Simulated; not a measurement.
# Mo: response to strain

The parent structure is Mo in the bcc (W type) structure (space group Im-3m, No. 229; a = 3.112 Å; relaxed with 0.1 eV smearing). Axes: x, y, z lie along the cube axes.

Each strain stretches the cell along z, with its lengths along x and y held at the parent's values.

Computed with Kohn–Sham DFT with the LDA functional, run with PAW and 420 eV plane waves, no spin-orbit coupling.

Candidates:
(a) uniaxial strain ε_zz = +1.00 %
(b) uniaxial strain ε_zz = +0.50 %
(c) uniaxial strain ε_zz = +2.50 %

Notes on the quantities. energy relative to the base: free energy F.

Problem. Estimate the energy of each relative to the base, in meV/atom, and list them lowest first.

Solution. (b) uniaxial strain ε_zz = +0.50 % (+0.6 meV/atom), (a) uniaxial strain ε_zz = +1.00 % (+2.4 meV/atom), (c) uniaxial strain ε_zz = +2.50 % (+14 meV/atom)

No phonon test of stability was made. All final runs are without spin polarisation.
